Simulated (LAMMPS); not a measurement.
One test with several potentials: a graphene sheet along its armchair direction (stresses and fluxes for a thickness of 3.35 Å), pulled at 3e+09 /s and 300 K to an engineering strain of 0.4.

Potentials compared:
- BNC.tersoff: classical MD, pair style tersoff, file BNC.tersoff (LAMMPS); Kinaci, Haskins, Sevik and Cagin,  Phys Rev B, 86, 115410 (2012)
- C.lcbop: classical MD, pair style lcbop, file C.lcbop (LAMMPS); Los and Fasolino, Phys Rev B 68, 024107 (2003)
- CH.rebo: classical MD, pair style rebo, file CH.rebo (LAMMPS)
- SiC_Erhart-Albe.tersoff: classical MD, pair style tersoff, file SiC_Erhart-Albe.tersoff (LAMMPS); Erhart and Albe, Phys Rev B, 71, 035211 (2005)

| potential | Young's modulus | first peak stress | strain there |
|---|---|---|---|
| C.lcbop | 860 GPa | no peak before the pull ended (stress highest at the end) | - |
| CH.rebo | 860 GPa | 130 GPa | 0.22 |
| BNC.tersoff | 970 GPa | 130 GPa | 0.25 |
| SiC_Erhart-Albe.tersoff | 940 GPa | 190 GPa | 0.31 |

Caution: the potential's cutoff function between first and second neighbours stiffens stretched bonds, which raises strength and failure strain.

Caution: nuclei are classical, which matters for such light atoms.
